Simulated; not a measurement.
**B under a change: uniaxial strain ε_zz = −1.02 %**

Consider B in a hypothetical prototype cell (space group Cmce, No. 64; a = 2.938 Å, b = 5.324 Å, c = 3.264 Å), not one of boron's icosahedral ambient phases. Axes: x, y, z lie along a, b, c of the conventional cell.

The change: the cell is compressed by 1.02 % along z with no lateral relaxation; the atoms relax in the strained cell.

The values are results of PBE, spin-orbit coupling left out, not measurements. Settings: 13×13×10 k-points, 0.05 eV Fermi–Dirac smearing.

The volume per atom decreases by 0.07 Å³, from 6.38 Å³ to 6.32 Å³ and the shortest interatomic distance decreases by 0.004 bohr to 3.326 bohr. The energy rises by 1.4 meV/atom and the pressure goes from zero to 2.7 GPa. The band gap stays zero and the stress (xx, yy, zz, yz, xz, xy; compression positive) comes out as (1.1, 0.0, 6.9, 0.0, 0.0, 0.0) GPa (rough).

Cost of the whole job for the changed cell (relaxation, final SCF and bands): roughly 12 core-seconds.

For a metal this mesh is rough: anisotropic stresses are uncertain by several tenths of a GPa, and small strain energies follow. Relaxations can't break the symmetry they start with, and stability was not tested.
